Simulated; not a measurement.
## RbBr, response to strain

Base system: RbBr in the rock salt structure (space group Fm-3m, No. 225; a = 7.0177 Å). Axes: x, y, z lie along the cube axes.

Strains are applied to the cell and any free atomic positions relax; under biaxial strain the out-of-plane vector relaxes too.

All numbers come from PBE (PAW; 420 eV plane waves; scalar-relativistic without spin-orbit coupling).

Notes on the quantities. pressure: mean of the normal stresses, compression positive.

```json
[
 {"case": "base", "out-of-plane strain": "–", "electron mass": "0.39 mₑ (at Γ)", "band gap": "4.19 eV", "pressure": "0.00 GPa"},
 {"case": "biaxial strain −2.50 %, plane normal [111], relaxed out of plane", "out-of-plane strain": "+2.55 %", "electron mass": "0.38 mₑ (at Γ)", "band gap": "4.21 eV", "pressure": "0.30 GPa"},
 {"case": "biaxial strain −1.67 %, plane normal [111], relaxed out of plane", "out-of-plane strain": "+1.71 %", "electron mass": "0.38 mₑ (at Γ)", "band gap": "4.21 eV", "pressure": "0.20 GPa"},
 {"case": "biaxial strain −1.25 %, plane normal [111], relaxed out of plane", "out-of-plane strain": "+1.29 %", "electron mass": "0.38 mₑ (at Γ)", "band gap": "4.20 eV", "pressure": "0.15 GPa"},
 {"case": "biaxial strain −0.83 %, plane normal [111], relaxed out of plane", "out-of-plane strain": "+0.86 %", "electron mass": "0.39 mₑ (at Γ)", "band gap": "4.20 eV", "pressure": "0.10 GPa"},
 {"case": "biaxial strain −0.42 %, plane normal [111], relaxed out of plane", "out-of-plane strain": "+0.44 %", "electron mass": "0.38 mₑ (at Γ)", "band gap": "4.20 eV", "pressure": "0.05 GPa"},
 {"case": "biaxial strain +0.42 %, plane normal [111], relaxed out of plane", "out-of-plane strain": "-0.43 %", "electron mass": "0.39 mₑ (at Γ)", "band gap": "4.17 eV", "pressure": "-0.05 GPa"},
 {"case": "biaxial strain +1.25 %, plane normal [111], relaxed out of plane", "out-of-plane strain": "-1.31 %", "electron mass": "0.39 mₑ (at Γ)", "band gap": "4.14 eV", "pressure": "-0.14 GPa"},
 {"case": "biaxial strain +2.08 %, plane normal [111], relaxed out of plane", "out-of-plane strain": "-2.20 %", "electron mass": "0.39 mₑ (at Γ)", "band gap": "4.10 eV", "pressure": "-0.22 GPa"},
 {"case": "biaxial strain +2.50 %, plane normal [111], relaxed out of plane", "out-of-plane strain": "-2.66 %", "electron mass": "0.39 mₑ (at Γ)", "band gap": "4.08 eV", "pressure": "-0.27 GPa"}
]
```

Masses are band curvatures over ±0.01 Å⁻¹ around the edge. Semilocal Kohn–Sham gaps tend to fall short of experiment. Whether these cells are dynamically stable was not tested.
